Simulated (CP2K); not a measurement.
Band structure of MoS2 (P1, 6 atoms in the cell).

```
MoS2
1.0
    3.16000     0.00000     0.00000
   -1.58000     2.73664     0.00000
    0.00000     0.00000    12.30000
Mo S
2 4
Direct
  0.34278   0.69003   0.25370
  0.68232   0.34802   0.75017
  0.32003   0.66854   0.87488
  0.66878   0.31721   0.37656
  0.66217   0.33168   0.12156
  0.32392   0.64451   0.62313
```

Method of the run: PBE, GPW, DZVP-MOLOPT-SR-GTH basis, GTH-PBE potentials (GTH_POTENTIALS) (CP2K 2026.2).

Settings: CUTOFF = 500 Ry; REL_CUTOFF = 40 Ry; SMEAR/METHOD = FERMI_DIRAC; ELECTRONIC_TEMPERATURE = 116.05 K; KPOINTS/SCHEME = MONKHORST-PACK 5 5 1; XC_FUNCTIONAL = PBE; Mo/BASIS_SET = DZVP-MOLOPT-SR-GTH-q14; Mo/POTENTIAL = GTH-PBE-q14; S/BASIS_SET = DZVP-MOLOPT-SR-GTH-q6; S/POTENTIAL = GTH-PBE-q6; METHOD = GPW; EPS_DEFAULT = 1e-10; EXTRAPOLATION = USE_GUESS; NGRIDS = 5.

The starting cell has typed, rounded lattice constants, without a prior relaxation at this level. Its atoms were displaced at random from the sites of space group no. 194. Values carry the incompleteness of an atom-centred basis.

Question: Predict the gap along the standard path and the places of the band edges.

Answer: The gap along the path is 0.91 eV, from Γ to a point between K and Γ; the smallest direct gap on it is 1.62 eV.

Levels in eV from the top of the valence band on the SCF mesh, bands 23 to 27:
```csv
point,23,24,25,26,27
Γ,-1.76,-1.38,-0.99,0.00,1.62
M,-1.88,-1.73,-1.48,-1.09,1.49
K,-2.77,-2.76,-0.81,-0.66,1.00
A,-1.91,-1.76,-0.35,-0.18,1.62
L,-1.84,-1.77,-1.45,-1.10,1.49
H,-2.95,-2.93,-0.76,-0.72,1.00
```

Higher empty bands are left out: an atom-centred basis made for the valence describes them poorly.
